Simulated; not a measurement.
Consider this model of liquid or glassy (it is in mid-quench) In6Ga12Zn6O33. The frame is taken from the quench, at a set temperature of 1667 K (mean kinetic temperature of the ramp that ends there 1812 K), run with the CHGNet potential and a short-range wall. O atoms were pushed apart under 1.9 Å during the dynamics, to hinder bonds among them. The volume is set by the preparation, not predicted. It is a model cell: composition and starting density were chosen by hand, and all elements were melted together. The stretch lasted under a few ps.

```xyz
57
Lattice="8.9878 0.0000 0.0000 0.0000 8.9878 0.0000 0.0000 0.0000 8.9878" Properties=species:S:1:pos:R:3 pbc="T T T"
In     4.3248     1.0957     8.6598
In     3.9806     7.9339     5.9674
In     5.6939     2.5265     4.3637
In     5.8921     8.1131     2.5501
In     2.6195     0.2263     2.6311
In     3.9289     6.9766     8.8065
Ga     0.3913     7.7302     3.7613
Ga     0.9989     6.0449     1.1182
Ga     7.2038     1.8655     1.2653
Ga     5.2207     4.3884     1.2903
Ga     1.2203     2.8547     8.4909
Ga     1.8544     3.6103     3.3390
Ga     7.9046     4.3913     2.7026
Ga     3.2868     5.8242     3.4464
Ga     7.3085     6.1121     5.2788
Ga     4.6774     4.6561     6.6810
Ga     2.7388     2.1425     5.8590
Ga     8.9619     8.7017     0.5829
Zn     8.7404     1.3819     3.9562
Zn     6.7310     6.4828     8.3819
Zn     1.0056     7.8004     6.6505
Zn     0.9619     5.1300     6.8682
Zn     7.9493     8.9597     6.0497
Zn     7.3924     3.2287     6.7424
O      7.1617     1.7025     5.9121
O      6.9191     1.0847     3.0280
O      5.6474     2.7173     0.2457
O      4.8787     8.9841     4.4760
O      2.4434     4.8213     4.8791
O      1.1739     2.8471     6.6106
O      4.2088     0.1069     1.5901
O      0.6167     8.9751     5.1589
O      2.6256     1.9706     4.1521
O      0.7101     4.5438     8.6182
O      6.9959     7.9482     0.9996
O      4.6365     6.3113     1.9455
O      0.1433     3.0595     2.9478
O      4.9008     3.4183     2.7846
O      2.3233     4.9749     2.0222
O      5.4470     8.1230     7.7751
O      6.9138     4.5437     4.2368
O      0.6684     0.2166     2.5536
O      3.1307     0.7260     6.8039
O      8.8316     1.6256     0.2081
O      2.5080     7.5968     3.9153
O      4.4346     5.0328     8.4491
O      8.9608     6.1349     2.8121
O      1.4639     7.5859     0.6701
O      2.3327     1.7771     0.5594
O      7.1576     4.3407     1.1036
O      4.5200     2.9472     6.2488
O      0.0827     6.1376     5.6767
O      2.5119     6.7600     6.9569
O      7.6059     7.6841     4.2440
O      6.9233     4.9423     7.2480
O      8.4717     7.9391     7.8567
O      5.1919     6.0384     5.1533
```

Computed with PBE, scalar-relativistic without spin-orbit coupling (plane waves to 420 eV, PAW). Sampling: the zone centre alone; Fermi-Dirac width 0.1 eV; no spin polarisation.

Question: What static pressure (without the ions' kinetic part) does the frame have on this sampling and cutoff?

Answer: 2.05 GPa

Question: Give the DFT forces beside those of the CHGNet potential, and the mean absolute difference of the components.

Answer: 
```
atom     Fx     Fy     Fz  Fx CHGNet  Fy CHGNet  Fz CHGNet
----  -----  -----  -----  ---------  ---------  ---------
In1   -0.85   1.23   0.16      -0.76       0.94       0.21
In2    1.09  -0.14  -1.74       0.97      -0.34      -1.63
In3    0.08  -1.50   0.59       0.08      -1.56       0.57
In4   -1.49   0.38   4.26      -1.45       0.34       4.12
In5    0.83   1.98   1.05       0.90       2.10       0.88
In6   -1.47   0.78   1.33      -1.07       0.74       1.12
Ga7    1.18  -2.00  -0.04       0.98      -1.86       0.26
Ga8   -1.33  -5.66   1.81      -1.26      -5.03       1.72
Ga9   -0.72   1.43  -0.99      -0.86       1.39      -0.86
Ga10   0.36  -0.26  -0.57       0.42      -0.38      -0.54
Ga11   0.82  -2.90   1.28       0.81      -2.83       1.05
Ga12   1.09   0.09   1.27       0.99       0.22       1.37
Ga13   0.55   2.44   1.63       0.31       2.12       1.41
Ga14   0.48   1.35   0.93       0.46       1.12       0.83
Ga15  -2.05  -1.33  -0.66      -1.76      -1.16      -0.60
Ga16   1.41   2.16  -1.55       1.21       2.02      -1.35
Ga17  -0.31   1.67   1.52      -0.26       1.53       1.40
Ga18  -1.28   0.66  -0.38      -1.31       0.46      -0.19
Zn19  -0.12   0.59  -0.16      -0.04       0.44      -0.10
Zn20   1.39   1.48   0.44       1.34       1.43       0.64
Zn21   0.28  -0.22   0.57       0.02       0.00       0.35
Zn22   1.11  -0.98  -0.63       1.09      -0.99      -0.81
Zn23  -2.30  -0.10   1.23      -1.69      -0.58       1.09
Zn24   0.33   1.26   1.19       0.68       1.37       1.40
O25   -0.21  -0.47  -1.34      -0.38      -0.68      -1.46
O26    0.44   1.86  -1.44       0.46       1.77      -1.67
O27    0.45  -2.74  -0.40       0.40      -2.74      -0.39
O28    0.64   0.63  -1.28       0.63       0.76      -1.34
O29    0.54  -0.97  -2.01       0.69      -1.21      -2.29
O30    0.00   0.63   0.50      -0.08       0.61       0.42
O31    2.35  -0.76  -2.31       2.35      -0.54      -2.24
O32    1.02   1.48   0.26       0.75       1.46       0.39
O33   -0.80   0.47  -4.22      -0.76       0.65      -3.88
O34   -0.08   2.75   1.88       0.06       2.63       2.03
O35    3.02  -0.19  -2.46       3.11      -0.29      -2.34
O36   -0.04  -0.65  -0.05      -0.05      -0.72       0.03
O37    0.41  -0.55   0.42       0.69      -0.34       0.43
O38   -1.47   0.46  -0.20      -1.46       0.50      -0.14
O39    0.07  -0.86   0.13       0.05      -0.90       0.34
O40   -1.50  -0.52   0.04      -1.76      -0.31      -0.03
O41    0.78  -1.00   0.44       0.90      -0.99       0.31
O42   -2.75  -0.53  -0.96      -2.94      -0.44      -0.96
O43    0.67  -2.09   2.15       0.76      -1.96       2.25
O44   -2.59  -0.62   0.64      -2.69      -0.70       0.70
O45   -0.15  -1.90  -0.13      -0.07      -2.00      -0.06
O46   -0.13  -0.22   0.96      -0.11      -0.11       0.99
O47    0.41  -1.30  -2.42       0.47      -1.29      -2.40
O48    2.31   2.65  -1.16       1.89       2.42      -1.19
O49    1.16   0.61  -0.82       1.43       0.48      -0.78
O50   -0.24   0.32  -0.14      -0.37       0.54      -0.07
O51   -0.10  -0.60  -0.76      -0.09      -0.41      -0.88
O52    0.10   0.86  -0.49      -0.11       1.01      -0.39
O53    1.68  -0.40   1.40       1.61      -0.23       1.39
O54   -2.89   0.33   0.83      -2.83       0.40       0.90
O55   -0.69   0.53  -1.29      -0.73       0.65      -1.43
O56   -0.37   0.37  -0.69      -0.38       0.45      -0.82
O57   -1.10   0.03   2.37      -1.26       0.02       2.24
```
(forces in eV/Å)
Mean absolute difference 0.128 eV/Å against an r.m.s. DFT component of 1.38 eV/Å.
